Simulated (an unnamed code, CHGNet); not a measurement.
ZrH2 (I4/mmm, No. 139): properties by level of theory

```
level (code)         equilibrium lattice constant a (Å)  c axis length (Å)
-------------------  ----------------------------------  -----------------
CHGNet-r²SCAN                                     3.506              4.473
LDA (unnamed code)                                      3.495              4.310
PBEsol (unnamed code)                                   3.512              4.343
PBE-D3(BJ) (unnamed code)                               3.505              4.339
PBE-D4 (unnamed code)                                   3.513              4.377
r²SCAN (unnamed code)                                   3.521              4.432
```

Caveats: the relaxation could not lower the start's symmetry, so the cell can be a saddle point above a distorted one (CHGNet-r²SCAN, LDA, PBEsol, PBE-D3(BJ), PBE-D4, r²SCAN). The unnamed code's density-functional and Hartree–Fock values are scalar-relativistic unless marked +SOC, with PAW data made under PBE.

The unnamed code is a first-principles code.
